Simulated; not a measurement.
A working input for KMnSb (P4/nmm, 6 atoms in the cell) (DFT, LDA (PW92), plane waves, PAW files made with PBE):

Input:
```yaml
# KMnSb
crystal:
  lattice:
    - [4.669290, 0.000000, 0.000000]
    - [0.000000, 4.669290, 0.000000]
    - [0.000000, 0.000000, 8.298060]
  atoms:
    - { symbol: K, position_ang: [2.334645, 0.000000, 5.429919] }
    - { symbol: K, position_ang: [0.000000, 2.334645, 2.868141] }
    - { symbol: Mn, position_ang: [2.334645, 2.334645, 0.000000], spin: 4.0 }
    - { symbol: Mn, position_ang: [0.000000, 0.000000, 0.000000], spin: 4.0 }
    - { symbol: Sb, position_ang: [2.334645, 0.000000, 1.546012] }
    - { symbol: Sb, position_ang: [0.000000, 2.334645, 6.752048] }
kpoints:
  mp_grid: { grid: [5, 5, 3], shift: [0.5, 0.5, 0.5] }
hamiltonian:
  xc: lda
  pseudopotentials: { paw: { folder: ./paw }, kind: paw }
magnetization:
  spin_polarized: true
scf:
  occupations: { method: cold, width: 0.2 }
output:
  forces: true
  eigenvalues: true
  stress: true
```

The run converged in 16 iterations: free energy E − TS (on the zero of these files) -23346.3739 eV; Fermi level (on the code's own zero) 7.12 eV; pressure -3.86 GPa; largest force (vector length) 0.529 eV/Å; size of the cell's spin moment 8.65 μB. Each of these slips is then made, one at a time:

(1)
```diff
-  mp_grid: { grid: [5, 5, 3], shift: [0.5, 0.5, 0.5] }
+  mp_grid: { grid: [5, 5, 3], shift: [1, 1, 1] }
```

(2)
```diff
+  max_iter: 40
+  convergence: { dr2_threshold: 1.0e-22 eV }
```

(3)
```diff
-  occupations: { method: cold, width: 0.2 }
+  occupations: { method: fixed }
```

Problem. How does each altered input end?

Solution. 
(1) A mesh shift typed as a flag of 1. The program stopped before any SCF iteration.
```
Error: invalid value for `kpoints.mp_grid.shift`: each number counts steps of the mesh from Γ, half a step is 0.5 and a whole step moves no point: type 0.5 for a flag of 1, and leave whole steps out of any other number: each must be finite and in (-1, 1); got [1, 1, 1]
```

(2) A threshold far tighter than needed, beside a limit on iterations. The run converged in 30 iterations, and against the sound input the free energy hardly moves (within 1 meV/atom), the pressure stays at -3.86 GPa, the largest force stays at 0.529 eV/Å and the size of the net moment stays at 1.44 μB/atom. It cost iterations: the sound input took 16.

(3) Fixed occupations in a spin-polarised run with a free moment. The program stopped before any SCF iteration.
```
Error: inconsistent input (scf.occupations.method, magnetization): a σ = 0 step fill (method: fixed, or a smearing width below the step floor) with no hard lock on the total moment puts the same N_el/2 bands in each spin channel, which gives a total moment of zero, but the starting moments sum to +8.0000 μB; make the starting moments (crystal.atoms [...]
```

The starting cell comes from a database of computed structures (which also holds hypothetical and non-ambient phases and stackings), without a prior relaxation at this level. The magnetic order is the one reached from the typed start; others were not searched systematically. The program warned that, by what it read of turns of the moments, another magnetic order lies lower. In the base run, with a pressure of about -4 GPa the cell is away from its equilibrium volume at this level. The program's pressure includes its estimate of the finite-basis (Pulay) stress.

Left out of this page: 3 runs of the series outside the window shown, repeating another row's setting, or not comparable.
